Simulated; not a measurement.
Related cells compared by their work function (top / bottom face where they differ).

Cell A: a slab of Ga (Cmce) cut along (010), 24 atoms, square cell of 4.58 Å (21.0 Å²), symmetry Pmna within 0.02 Å, 21.4 Å thick under 16 Å of vacuum, in-plane vectors held at the crystal's; planes from bottom to top: Ga2 × 12; all atoms within 0.5 Å of the crystal's sites, in a cell too small to show a reconstruction; spin state with PBE: run without spin, k-point mesh 10×10×1.
```
Ga
1.0
    4.58365     0.00000     0.00000
    0.00000     4.58213     0.00000
    0.00000     0.00000    36.89841
Ga
24
Cartesian
  2.29183   0.40126   9.38261
  2.29183   1.90875  13.33048
  2.29183   4.20582  11.84998
  2.29183   2.68838   7.76181
  0.00000   0.38231  13.33048
  0.00000   1.88981   9.38261
  0.00000   4.18481   7.76181
  0.00000   2.66737  11.84998
  2.29183   0.37940  17.23143
  2.29183   1.91405  21.12712
  2.29183   4.20272  19.66698
  2.29183   2.66808  15.77129
  0.00000   0.37702  21.12712
  0.00000   1.91166  17.23143
  0.00000   4.20511  15.77129
  0.00000   2.67047  19.66698
  2.29183   0.37630  25.04842
  2.29183   1.89374  29.13660
  2.29183   4.18087  27.51580
  2.29183   2.67338  23.56793
  0.00000   0.39732  29.13660
  0.00000   1.91476  25.04842
  0.00000   4.19981  23.56793
  0.00000   2.69232  27.51580
```

Cell B: a slab of Ga (Cmce) cut along (010), 24 atoms, square cell of 4.58 Å (21.0 Å²), symmetry Pbcm within 0.02 Å, 21.6 Å thick under 16 Å of vacuum, in-plane vectors held at the crystal's; planes from bottom to top: Ga2 × 12; all atoms within 0.5 Å of the crystal's sites, in a cell too small to show a reconstruction; spin state with PBE: run without spin, k-point mesh 10×10×1.
```
CELL_PARAMETERS angstrom
      4.58365     0.00000     0.00000
      0.00000     4.58213     0.00000
      0.00000     0.00000    37.75140
ATOMIC_POSITIONS crystal
  Ga 0.50000 0.16903 0.21346
  Ga 0.50000 0.41206 0.31317
  Ga 0.50000 0.90976 0.27365
  Ga 0.50000 0.58335 0.37735
  Ga 0.00000 0.08794 0.31317
  Ga 0.00000 0.33097 0.21346
  Ga 0.00000 0.91665 0.37735
  Ga 0.00000 0.59024 0.27365
  Ga 0.50000 0.08184 0.41625
  Ga 0.50000 0.41903 0.51933
  Ga 0.50000 0.91903 0.48067
  Ga 0.50000 0.58184 0.58375
  Ga 0.00000 0.08097 0.51933
  Ga 0.00000 0.41816 0.41625
  Ga 0.00000 0.91816 0.58375
  Ga 0.00000 0.58097 0.48067
  Ga 0.50000 0.08335 0.62265
  Ga 0.50000 0.40976 0.72635
  Ga 0.50000 0.91206 0.68683
  Ga 0.50000 0.66903 0.78654
  Ga 0.00000 0.09024 0.72635
  Ga 0.00000 0.41665 0.62265
  Ga 0.00000 0.83097 0.78654
  Ga 0.00000 0.58794 0.68683
```

All numbers come from an electronic-structure code, plane waves with PAW, its PAW set soft_1, cutoff 420 eV, 500 eV for r2SCAN. The structures are at rest with PBE, within the held lattices; other levels are single points on them. Neutral cells; Fermi-Dirac smearing of at most 0.10 eV in the solids, energies taken to zero width. The lattices are those relaxed with PBE, so at other levels the solids can be strained, which adds to the spread. Larger cells are relaxed from a start prepared with the learned potential CHGNet till forces fall under 0.03 eV/Å, which some starts already meet. No structure search was made; lower ones may exist. Values are for these cell sizes. The runs are scalar-relativistic, without spin-orbit coupling. A dispersion term ran beside these levels; it doesn't touch the electrons. Vacuum level less Fermi level; the slabs are metallic.

**Question.** What does PBE give for the work function (top / bottom face where they differ) of each cell (eV)?

**Answer.** 
```
system   PBE
------  ----
A       4.52
B       4.01
```

With PBE the top face's value of A exceeds that of B by 0.51 eV.

**Question.** And at the other levels?

**Answer.** 
| cell | r2SCAN |
|---|---|
| A | 4.75 |
| B | 4.12 |

With r2SCAN the top face's value of A exceeds that of B by 0.63 eV.
